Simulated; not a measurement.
**Hypothetical P4/nmm Co2Si: response to strain**

The reference is Co₂Si (space group P4/nmm, No. 129; a = 3.406 Å, c = 5.694 Å; ferromagnetic; a hypothetical phase, not in the database extracts checked). Axes: x, y, z lie along a, b, c of the conventional cell.

Strains are applied to the cell and any free atomic positions relax; under biaxial strain the out-of-plane vector relaxes too.

Level of theory: PBEsol, PAW, cutoff 420 eV, spin-orbit coupling left out.

Notes on the quantities. pressure: mean of the normal stresses, compression positive.

```json
[
 {"change": "base", "largest site moment": "0.81 μB", "pressure": "0.0 GPa", "volume per atom": "11.01 Å³"},
 {"change": "biaxial strain −1.08 %, plane normal [001], relaxed out of plane", "largest site moment": "0.80 μB", "pressure": "2.2 GPa", "volume per atom": "10.87 Å³"},
 {"change": "biaxial strain +0.31 %, plane normal [001], relaxed out of plane", "largest site moment": "0.83 μB", "pressure": "-0.6 GPa", "volume per atom": "11.05 Å³"},
 {"change": "biaxial strain +2.89 %, plane normal [001], relaxed out of plane", "largest site moment": "0.95 μB", "pressure": "-5.3 GPa", "volume per atom": "11.39 Å³"},
 {"change": "isotropic strain +1.20 %", "largest site moment": "(withheld)", "pressure": "(withheld)", "volume per atom": "11.41 Å³"}
]
```

Question: Estimate the withheld entries. The other strained rows are biaxial with the out-of-plane stress relaxed, so their trend with volume is only a rough guide to isotropic strain.

Answer: 
- isotropic strain +1.20 %, largest site moment: 0.89 μB
- isotropic strain +1.20 %, pressure: -7.2 GPa

The magnetic state is the one reached from the starting moments; the real material's order can differ, and small cells can't hold many antiferromagnetic ones. Without a gap, meshes like the base's 14×14×8 leave anisotropic stresses uncertain by several tenths of a GPa, and small strain energies with them. No phonon test of stability was made.
